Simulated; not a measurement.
Input of the mobility step, r2SCAN, finite-displacement electron-phonon coupling, linearised Boltzmann equation run with an electronic-structure code, Ge (Fd-3m). Condition of this run: hydrostatic pressure 8 GPa (the target of the relaxation).

Input:
```
crystal:
  lattice:
    - [0.0, 2.7527104737, 2.7527104737]
    - [2.7527104737, 0.0, 2.7527104737]
    - [2.7527104737, 2.7527104737, 0.0]
  atoms:
    - { symbol: Ge, position: [0.0, 0.0, 0.0] }
    - { symbol: Ge, position: [0.25, 0.25, 0.25] }
kpoints:
  mp_grid: { grid: [8, 8, 8] }
hamiltonian:
  xc: r2scan
  pseudopotentials: { kind: paw }
scf:
  occupations: { method: fixed }
phonons:
  supercell: [4, 4, 4]
  carrier_mobility: { temperatures: [150, 200, 250, 300, 350, 400, 500, 600] }
```

An excerpt of its output:

```
--- Carrier mobility (electrons): potentials and phonons of a 4×4×4 supercell ---
  scattering by the run's harmonic phonons alone; scattering by impurities, by other carriers and their screening is left out, and so is spin–orbit coupling
  band edge at 10.1853 eV
  valley at (0.0000 0.0000 -0.5000), 4 points alike, 91.60 meV above the edge
  valley at (0.0000 0.4062 0.4062), 6 points alike, 0.00 meV above the edge
  a displaced site's charge and quadrupole, each over the dielectric constant: up to 0.000 e and 0.571 e·Å; the charges' sum missed by 0.126 e
  the run chose the mesh 96×96×96 (1.4 steps from a valley's bottom to the thermal energy of 150 K, as the couplings on a denser one leave too little of the memory); type phonons.carrier_mobility.mesh for another
  mobility, cm²/(V·s), of a tensor a third of its trace; what the velocities' spread within the cells of the mesh adds; mean energy transported, in kT; Lorenz number, in (k/e)²:
           mesh  steps/k_T     T (K)         cm⁻³     solution         MRTA        SERTA  in cells    energy    Lorenz
       96×96×96       1.40    150.00          few     4.6625e3     4.6520e3     4.5632e3    8.94 %     1.719     1.276
       96×96×96       1.62    200.00          few     2.4803e3     2.4762e3     2.4355e3    6.92 %     1.684     1.348
       96×96×96       1.81    250.00          few     1.5341e3     1.5322e3     1.5103e3    5.71 %     1.676     1.432
       96×96×96       1.98    300.00          few     1.0430e3     1.0420e3     1.0289e3    4.89 %     1.677     1.499
       96×96×96       2.14    350.00          few     7.5512e2     7.5448e2     7.4625e2    4.29 %     1.682     1.546
       96×96×96       2.28    400.00          few     5.7152e2     5.7109e2     5.6571e2    3.85 %     1.687     1.578
       96×96×96       2.55    500.00          few     3.5865e2     3.5844e2     3.5604e2    3.23 %     1.695     1.620
       96×96×96       2.80    600.00          few     2.4449e2     2.4436e2     2.4334e2    2.82 %     1.700     1.647
       48×48×48       0.70    150.00          few     4.8755e3     4.8653e3     4.8714e3   33.28 %     1.680     1.262
       48×48×48       0.81    200.00          few     2.5428e3     2.5387e3     2.5380e3   26.69 %     1.659     1.341
       48×48×48       0.90    250.00          few     1.5580e3     1.5560e3     1.5548e3   22.39 %     1.658     1.430
       48×48×48       0.99    300.00          few     1.0538e3     1.0527e3     1.0518e3   19.35 %     1.664     1.499
       48×48×48       1.07    350.00          few     7.6062e2     7.5995e2     7.5945e2   17.13 %     1.672     1.548
       48×48×48       1.14    400.00          few     5.7461e2     5.7416e2     5.7399e2   15.43 %     1.679     1.583
       48×48×48       1.28    500.00          few     3.5987e2     3.5964e2     3.5992e2   13.03 %     1.690     1.626
       48×48×48       1.40    600.00          few     2.4512e2     2.4499e2     2.4550e2   11.42 %     1.698     1.654
  SERTA leaves out what is scattered into a state
  not converged in the mesh: from the mesh of half the divisions the mobility moves by up to 4.57 %; 8.9 % of it stand in the velocities' spread within the cells; MRTA moves by up to 4.58 %
  the changes of the potential over all sites missed a rigid shift's by 0.00 % (the site terms' by 0.59 %, the kinetic term's by 0.02 %)
  the long waves of the potentials, up to 0.494 1/Å, are read off 3 elongated supercells
  the phonons are corrected at the wavevectors of the elongated supercells: the repeat alone misses a frequency there by up to 10.03 %, and what leaves one of them out by up to 7.34 %
```

Scattering by harmonic phonons alone: no impurities, screening or carrier-carrier scattering, bands fixed at 0 K. From a coarser fine mesh the values given move by up to 5 %. The mesh was bound by memory.
